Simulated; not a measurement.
Functionals compared on a Ag slab with (111) faces (9 atoms a cell, 9 planes), at the in-plane lattice given, in the program (plane waves, PAW). The structure was relaxed with PBE; the other rows are single points on it. Cutoff 420 eV (500 eV for r2SCAN).

End structure:

```xyz
9
Lattice="2.8921 0.0000 0.0000 1.4460 2.5046 0.0000 0.0000 0.0000 36.0000" Properties=species:S:1:pos:R:3 pbc="T T T"
Ag     1.4460     0.8349     7.8084
Ag     2.8921     1.6697    10.2287
Ag     0.0000     0.0000    12.6297
Ag     1.4460     0.8349    15.0375
Ag     2.8921     1.6697    17.4454
Ag     0.0000     0.0000    19.8534
Ag     1.4460     0.8349    22.2612
Ag     2.8921     1.6697    24.6622
Ag     0.0000     0.0000    27.0825
```

Slab: 9 atoms; k 12x12x1, smearing 0.1 eV, dipole-corrected; all atoms relaxed; start symmetry kept, larger cells not searched; no spin, no spin-orbit, no U.

```json
[
 {"functional": "PBE", "work function of the top face (eV)": "4.44", "rough cost of the single point": "–"},
 {"functional": "r2SCAN", "work function of the top face (eV)": "…", "rough cost of the single point": "very roughly 60 core-seconds"}
]
```

Task: Some entries are withheld; supply them.

Result: 
- r2SCAN, work function of the top face (eV): 4.39

The program is a first-principles code.
